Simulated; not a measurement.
**ZnSnO₃ (R3c, No. 161, 10 atoms in the cell; start mp-13334)**

Computed with r²SCAN (PAW).

Numerical settings: plane-wave cutoff 560 eV, 8×8×8 k mesh, Fermi–Dirac smearing 0.01 eV, scalar-relativistic PAW data made under PBE.

Cell (relaxed at this level):

```cif
data_O18Sn6Zn6
_chemical_formula_sum 'Zn6 Sn6 O18'
_space_group_name_H-M_alt 'R3c :H'
_space_group_IT_number 161
_space_group_name_Hall 'R 3 -2"c'
_cell_length_a 5.26898
_cell_length_b 5.26898
_cell_length_c 14.01718
_cell_angle_alpha 90.000
_cell_angle_beta 90.000
_cell_angle_gamma 120.000
loop_
_atom_site_label
_atom_site_type_symbol
_atom_site_symmetry_multiplicity
_atom_site_Wyckoff_symbol
_atom_site_fract_x
_atom_site_fract_y
_atom_site_fract_z
_atom_site_occupancy
Zn1 Zn 6 a 0.00000 0.00000 0.21635 1
Sn1 Sn 6 a 0.00000 0.00000 0.49852 1
O1 O 18 b 0.01228 0.30968 0.09551 1
```
(The calculation used a cell of 10 atoms; values per cell refer to that cell.)

For ZnSnO₃ (R3c, No. 161, 10 atoms in the cell; start mp-13334), the band gap comes out as 2.01 eV (on the SCF k mesh).

Note: the relaxation could not lower the start's symmetry, so the cell can be a saddle point above a distorted one.

Spin–orbit coupling is not included.

Static lattice: no zero-point or thermal effects.

Cost on a shared machine: about 7 core-minutes (a rough figure).

A start named mp-… is a Materials Project structure, which need not be a measured phase.
